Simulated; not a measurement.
Run on a (001) slab of LiCl (cut from a parent of space group no. 225; 8 atoms in the cell): self-consistent single point.

Method: PBE (plane waves, PAW).

```yaml
crystal:
  lattice:
    - [3.53003, 0.00000, 0.00000]
    - [-3.53003, 3.53003, 0.00000]
    - [0.00000, 0.00000, 23.62640]
  atoms:
    - { symbol: Cl, position: [0.00000, 0.50000, 0.44620] }
    - { symbol: Cl, position: [0.00000, 0.00000, 0.33860] }
    - { symbol: Cl, position: [0.00000, 0.50000, 0.66140] }
    - { symbol: Cl, position: [0.00000, 0.00000, 0.55380] }
    - { symbol: Li, position: [0.00000, 0.00000, 0.44620] }
    - { symbol: Li, position: [0.00000, 0.50000, 0.33860] }
    - { symbol: Li, position: [0.00000, 0.00000, 0.66140] }
    - { symbol: Li, position: [0.00000, 0.50000, 0.55380] }
```

Reference input (self-consistent single point, DFT, PBE, plane waves, default PAW files): basis.ecutwfc = 30.9 Ry; kpoints.mp_grid.grid = 7 7 1; hamiltonian.xc = pbe; hamiltonian.pseudopotentials = {kind: paw} (the program's default PAW files); scf.occupations.method = cold; scf.occupations.width = 0.0147 Ry; efield.axis = 3; efield.dipole_correction = true. This run's input differs from it in these lines:

```diff
@@ -31,2 +31,4 @@
     width: 0.0147 Ry
+  convergence:
+    dr2_threshold: 1.0e-03 eV
 output:
```

The program printed (abridged):

```
SCF iter   1: F=—  HF=-5151.066703 eV  |F-HF|=—  |Δ(HF+E_count)|=         —  Δρ=4.71e-4  dr2=9.91e-4  ethr=1.77e-3  p=0.000 e·Å  D=3.09e-14 V/Å  ΔV_dip=-0.00 eV  dr2_dipole=8.91e-12  V_vac-E_F(+/−)=3.67/3.67 eV  ⟨swp⟩=10.0  Hψ=1703  notcnv=0
all-band conjugate gradients solve this SCF's bands
efield: sawtooth ramp at fractional position 0.9500 (placed from the atoms, in the widest stretch of the axis that holds none …
   [... lines left out ...]
SCF iter   3: F=-5151.065432 eV  HF=-5151.065409 eV  |F-HF|=2.24e-5  |Δ(HF+E_count)|=   5.18e-5  S|Δr|=    0.00e0  Δρ=1.03e-4  dr2=4.58e-5  ethr=6.98e-7  p=-0.000 e·Å  D=-5.49e-6 V/Å  ΔV_dip=0.00 eV  dr2_dipole=2.93e-10  V_vac-E_F(+/−)=3.61/3.61 eV  [...]
solved again in the potential of the output density, the published upper band edge moves by more than its bar of 0.0100 eV — the edges read -2.737 and 2.797 eV …
SCF 1 converged in 3 iterations: F = -5151.065432 eV  dr2 = 4.58e-5
Stability not checked (fill_not_monotonic)
Free energy (F): -5151.065432 eV
Internal energy: -5151.065432 eV  (E = F + TS)
E sigma→0 (E₀):  -5151.065432 eV
Fermi energy:    0.175908 eV
Dipole field:    D = 0.000014 V/Å  (p = 0.000022 e·Å, saw-weighted, corrected)
Work function:   Φ+ = 3.6021 eV   Φ− = 3.6024 eV
Levels:          The Fermi level and band energies are counted from a zero that moves with the ramp; work functions are not
--- Forces (eV/Å), atoms counted from 1 ---
  atom   1  Cl     0.00000000     0.00000000    -0.01424459
  atom   2  Cl    -0.00000000     0.00000000    -0.40706743
  atom   3  Cl     0.00000000     0.00000000     0.40706536
  atom   4  Cl    -0.00000000     0.00000000     0.01418529
  atom   5  Li    -0.00000000     0.00000000    -0.02225233
  atom   6  Li    -0.00000000     0.00000000     0.26544404
  atom   7  Li     0.00000000     0.00000000    -0.26539454
  atom   8  Li     0.00000000     0.00000000     0.02227105
```

The run converged in 3 iterations, at a threshold far looser than the reference run's 1e-7 eV (6 iterations). Against the reference run the free energy hardly moves (within 1 meV/atom), the largest force stays at 0.407 eV/Å and the gap on the mesh goes from 5.554 to 5.534 eV.

The starting cell comes from a database of computed structures (which also holds hypothetical and non-ambient phases and stackings), without a prior relaxation at this level. The slab is cut from that crystal, and its faces are unrelaxed. Its lattice was rescaled in the plane by a random factor within 2.5 % of one. Spin polarisation is off, though cut faces can carry moments; a gap of a slab can lie between surface states. The slab is an insulator, so the printed work functions are counted from a Fermi level whose place inside the gap is arbitrary, and aren't the energy needed to remove an electron.

Keys are those of the program.
